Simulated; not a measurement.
Hf on the Si site (Hf_Si) in HfSiO4 (I4_1/amd) (start: the Si site; 96-site cell, 2×2×2 shifted sampling), O-rich (Δμ(Hf) = -10.38 eV, Δμ(Si) = -8.45 eV, bounded by monoclinic HfO2; only phases computed here count, gases as isolated molecules at 0 K). Computed with PBE, PAW (plane waves to 420 eV). In charge state 0 (not spin-polarised) the formation energy is 2.73 eV. The crystal has 1.51 × 10^22 Si sites per cm³.

**Question.** Estimate the equilibrium concentration at 900 K in the dilute limit, leaving out vibrational entropy and degeneracy.

**Answer.** kT = 0.0776 eV; c = N exp(−E_f / kT) = 1.51 × 10^22 × exp(−35.2) ≈ 8 × 10^6 cm^-3. An error of 0.2 eV in E_f moves this by a factor of 13.
